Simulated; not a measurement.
Starting structure for a slab of composition PtSe2 (6 atoms a cell, 9.0 Å from the lowest to the highest atom), a constructed model, named by its composition alone, at the in-plane lattice given.

```xyz
6
Lattice="3.6677 0.0000 0.0000 -1.8338 3.1763 0.0000 0.0000 0.0000 26.0000" Properties=species:S:1:pos:R:3 pbc="T T T"
Pt     0.0000     0.0000     9.4910
Se     0.0000     2.1175    10.9820
Se     1.8338     1.0588     8.0000
Pt     0.0000     2.1175    15.4731
Se     1.8338     1.0588    16.9641
Se    -1.8338     3.1763    13.9820
```

Method: PBE with D3(BJ) dispersion (plane waves to 420 eV, PAW).

Set-up: 6 atoms; mesh 6x6x1; 0.05 eV smearing; dipole correction on; all atoms relaxed; start symmetry kept, larger cells not searched; no spin, no spin-orbit, no U.

**Question.** Which atoms move most when this structure relaxes, how far, and what energy is gained?

**Answer.** the energy falls by 0.46 eV. Moves over a fifth of the largest (Å, atoms counted from 1):

| atom | Δx | Δy | Δz |
|---|---|---|---|
| Se3 | 0.00 | 0.00 | 0.32 |
| Se5 | 0.00 | 0.00 | -0.32 |
| Pt1 | 0.00 | 0.00 | 0.18 |
| Pt4 | 0.00 | 0.00 | -0.18 |

Path of the relaxation:

| step | E − E_final (eV) | largest force component (eV/Å) |
|---|---|---|
| 1 | 0.461 | 1.460 |
| 2 | 0.075 | 0.620 |
| 3 | 0.001 | 0.038 |
| 5 | 0.000 | 0.005 |
